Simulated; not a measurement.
ZrO₂ (model structure, started from the polar ZrO2 type, Pca2₁, No. 29, 12 atoms in the cell) was calculated with r²SCAN (PAW).

Settings: plane-wave cutoff 560 eV, 6×8×8 k mesh (along the axes of the cell as run), Fermi–Dirac smearing 0.01 eV, scalar-relativistic PAW data made under PBE.

Cell (relaxed at this level):

Space group Pca2₁ (No. 29); a = 5.287 Å, b = 5.072 Å, c = 5.098 Å, α = 90.00°, β = 90.00°, γ = 90.00°

| atom | site | symmetry | x | y | z |
|---|---|---|---|---|---|
| Zr | 4a | 1 | 0.0305 | 0.2664 | 0.2488 |
| O | 4a | 1 | 0.3658 | 0.0677 | 0.1071 |
| O | 4a | 1 | 0.2292 | 0.5363 | 0.0001 |

Task: Estimate the band gap, smallest direct gap on the k points sampled and Γ–Γ gap that the calculation returns.

Result: 
- band gap: 4.41 eV
- smallest direct gap on the k points sampled: 4.53 eV
- Γ–Γ gap: 4.93 eV

Spin–orbit coupling is not included.

A model structure was made by putting elements into a prototype or built by hand; here it ended with the formula and space group of a phase in our tables.
